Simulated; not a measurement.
Step 5 of the relaxation of O interstitial in hcp Ti, charge 0: positions (Å) and forces (eV/Å). Level of theory: PBE, PAW (plane waves to 420 eV). 4×4×4 shifted k-points, no spin polarisation. The relaxation began from host sites. No random moves were made, so the site's symmetry is held. Other starts of this defect can end lower.

```
49
Lattice="8.8159 0.0000 0.0000 0.0000 10.1797 0.0000 0.0000 0.0000 9.3031" Properties=species:S:1:pos:R:3:forces:R:3 pbc="T T T"
Ti    -0.1664     1.8120     1.1564   -0.3452    0.2044    0.0271
Ti    -0.0096     3.4041     3.5202    0.0185   -0.0271   -0.0738
Ti     1.4693     0.8405     3.3688    0.0000    0.0033    0.1750
Ti     1.4693     4.2068     1.1424    0.0000    0.0128    0.0521
Ti     0.0828     1.6483     5.8134   -0.1247    0.0735   -0.0265
Ti    -0.0036     3.4016     8.0927   -0.0206   -0.0161    0.0548
Ti     1.4693     0.8348     8.2876    0.0000    0.0113   -0.3714
Ti     1.4693     4.2940     5.8037    0.0000    0.0256   -0.0263
Ti    -0.0782     6.7705     1.1467   -0.0275    0.0452    0.0152
Ti    -0.0062     8.4614     3.5198    0.0224    0.0497   -0.0655
Ti     1.4693     5.9370     3.4245    0.0000    0.0314    0.0186
Ti     1.4693     9.1060     1.1584    0.0000   -0.3953    0.0210
Ti     0.0484     6.7485     5.8031   -0.0376    0.0322    0.0008
Ti    -0.0037     8.4712     8.0842    0.0274    0.0051    0.0679
Ti     1.4693     5.9420     8.1781    0.0000    0.0098   -0.0202
Ti     1.4693     9.4262     5.8120    0.0000   -0.1654   -0.0315
Ti     3.1050     1.8120     1.1564    0.3452    0.2044    0.0271
Ti     2.9482     3.4041     3.5202   -0.0185   -0.0271   -0.0738
Ti     4.4153     0.8568     3.5151   -0.0590   -0.0175   -0.0133
Ti     4.3809     4.3150     1.1473   -0.0058    0.0256    0.0190
Ti     2.8558     1.6483     5.8134    0.1247    0.0735   -0.0265
Ti     2.9422     3.4016     8.0927    0.0206   -0.0161    0.0548
Ti     4.4081     0.8503     8.0895   -0.0127    0.0086    0.0149
Ti     4.4639     4.2129     5.8049   -0.0629    0.0200    0.0013
Ti     3.0168     6.7705     1.1467    0.0275    0.0452    0.0152
Ti     2.9448     8.4614     3.5198   -0.0224    0.0497   -0.0655
Ti     4.4173     5.9402     3.5068    0.0046   -0.0164    0.0703
Ti     4.3865     9.3431     1.1414   -0.0219   -0.0205    0.0398
Ti     2.8902     6.7485     5.8031    0.0376    0.0322    0.0008
Ti     2.9424     8.4712     8.0842   -0.0274    0.0051    0.0679
Ti     4.4198     5.9419     8.1006    0.0002   -0.0102   -0.0801
Ti     4.4522     9.3095     5.8002    0.0219    0.0005   -0.0244
Ti     5.8773     1.6467     1.1420    0.0000   -0.0955    0.0419
Ti     5.8773     3.3943     3.4230    0.0000   -0.0170   -0.0328
Ti     7.3393     0.8568     3.5151    0.0590   -0.0175   -0.0133
Ti     7.3737     4.3150     1.1473    0.0058    0.0256    0.0190
Ti     5.8773     1.7540     5.8033    0.0000   -0.0237    0.0004
Ti     5.8773     3.3888     8.1851    0.0000    0.0033    0.0092
Ti     7.3464     0.8503     8.0895    0.0127    0.0086    0.0149
Ti     7.2907     4.2129     5.8049    0.0629    0.0200    0.0013
Ti     5.8773     6.7590     1.1529    0.0000   -0.0124   -0.0120
Ti     5.8773     8.4888     3.4395    0.0000   -0.0082    0.0175
Ti     7.3372     5.9402     3.5068   -0.0046   -0.0164    0.0703
Ti     7.3681     9.3431     1.1414    0.0219   -0.0205    0.0398
Ti     5.8773     6.8495     5.7999    0.0000   -0.0824    0.0062
Ti     5.8773     8.4854     8.1556    0.0000   -0.0098    0.0033
Ti     7.3347     5.9419     8.1006   -0.0002   -0.0102   -0.0801
Ti     7.3024     9.3095     5.8002   -0.0219    0.0005   -0.0244
O      1.4693     0.8339     1.1308    0.0000   -0.0013    0.0975
```

The cell's energy here lies 0.032 eV above the relaxed end, reached after 8 steps.
